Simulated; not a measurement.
Base system: a 9-atom supercell of TiB₂ (space group P6/mmm, No. 191; a = 3.0173 Å, c = 3.1849 Å) at its relaxed geometry.

Calculations: unnamed code, PBEsol, PAW, cutoff 420 eV, scalar-relativistic without spin-orbit coupling, earlier PAW set.

Before the change:

```
Property   Result
--------  -------
Pressure  0.0 GPa
```

Modification: one H atom is added in an open site, starting 1.59 Å from the nearest host atom, atoms relaxed at fixed cell, starting from a slightly rattled geometry.

### Question
What happens to the final site of the added atom, largest displacement of a host atom from its site in the perfect cell and pressure?

### Answer
The added H atom ends between two B atoms, at 1.51 and 1.67 Å, with 3 Ti around it at 1.78 Å; the largest displacement of a host atom from its site in the perfect cell is 0.04 Å; the pressure goes from zero to 7.3 GPa.

In so small a cell the defect repeats every few ångströms: this is an ordered compound, not a dilute defect. The mesh was chosen for an insulator and is coarse for the gapless case. All final runs are without spin polarisation. The defect cell is not spin-polarised.
